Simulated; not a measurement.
# Alloy series in Ca

The reference is Ca in the fcc (Cu type) structure (space group Fm-3m, No. 225; a = 5.455 Å).

The other end (x = 1) is Ti in the fcc (Cu type) structure (space group Fm-3m, No. 225; a model cell): 16.68 Å³/atom, gap zero; this end may not be an ambient phase.

Ti replaces a fraction x of Ca; each row is one arrangement (x, atoms in the cell, starting space group or random), fully relaxed.

Method: PBEsol, spin-orbit coupling left out.

Notes on the quantities. mixing energy: to 0.01 eV only: unlike meshes or grids.

| change | mixing energy | shortest interatomic distance |
|---|---|---|
| base | – | 385.7 pm |
| x(Ti) = 0.25, 4 atoms, P4/mmm | +0.38 eV/atom | 326.6 pm |
| x(Ti) = 0.5, 4 atoms, C2/m | +0.47 eV/atom | 247.3 pm |
| x(Ti) = 0.5, 4 atoms, I4_1/amd | +0.65 eV/atom | 320.1 pm |
| x(Ti) = 0.75, 4 atoms, P4/mmm | +0.25 eV/atom | 279.7 pm |

Each cell is one ordered arrangement of few atoms, which overstates ordering effects compared with a random alloy. Whether these cells are dynamically stable was not tested. The final runs are not spin-polarised. Ca3Ti, CaTi and CaTi3 have a high density of states at the Fermi level and may be magnetic at this level. Under x(Ti) = 0.5, 4 atoms, C2/m the cell changed shape so far that it is another structure. This is not the structure that Ti has at room temperature and ambient pressure.
